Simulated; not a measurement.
ZnCu2SnS4, response to strain

Start from ZnCu$_{2}$SnS$_{4}$ (space group I-4, No. 82; a = 5.468 Å, c = 10.935 Å). Axes: x, y, z lie along a, b, c of the conventional cell.

Strains are applied to the cell and any free atomic positions relax.

Level of theory: PBE, PAW, cutoff 420 eV, spin-orbit coupling left out.

Candidates:
(a) isotropic strain +0.53 %
(b) uniaxial strain ε_xx = −2.81 %
(c) strain tensor (xx, yy, zz, yz, xz, xy) = (+1.82, −0.24, +1.37, +1.05, −1.14, −0.06) %

Notes on the quantities. energy relative to the base: free energy F.

Q: Order them by energy relative to the base, lowest first.

A: (a) isotropic strain +0.53 % (+1.1 meV/atom), (b) uniaxial strain ε_xx = −2.81 % (+4.7 meV/atom), (c) strain tensor (xx, yy, zz, yz, xz, xy) = (+1.82, −0.24, +1.37, +1.05, −1.14, −0.06) % (+6.6 meV/atom)

No phonon test of stability was made. All final runs are without spin polarisation.
